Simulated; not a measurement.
Formation energy of the bound charge states of Si_Zr+V_O in monoclinic ZrO2 (start: the Zr site; O(2,4-fold) 2.17 Å away; 96-site cell, 2×2×2 shifted sampling) against the Fermi level, O-rich (Δμ(O) = 0.00 eV, Δμ(Zr) = -10.26 eV, Δμ(Si) = -8.35 eV, bounded by alpha cristobalite; only phases computed here count, gases as isolated molecules at 0 K). Level of theory: PBE, PAW (plane waves to 420 eV).

Details: 96-site cell; 2×2×2 shifted k-points; charged states image-corrected; not converged in cell size; flagged in the runs: a host whose relaxation on this sampling wasn't shown to rest, a strain field that reaches the edge of the cell.

```csv
E_F − E_VBM (eV),q = +2,q = +1,q = 0
0.00,2.03,4.92,7.56
0.42,2.88,5.35,7.56
0.85,3.73,5.77,7.56
1.27,4.58,6.20,7.56
1.70,5.43,6.62,7.56
2.12,6.28,7.05,7.56
2.55,7.13,7.47,7.56
2.98,7.98,7.90,7.56
3.40,8.83,8.32,7.56
```

Crossings of the lowest lines: (+2/0) at 2.76 eV.
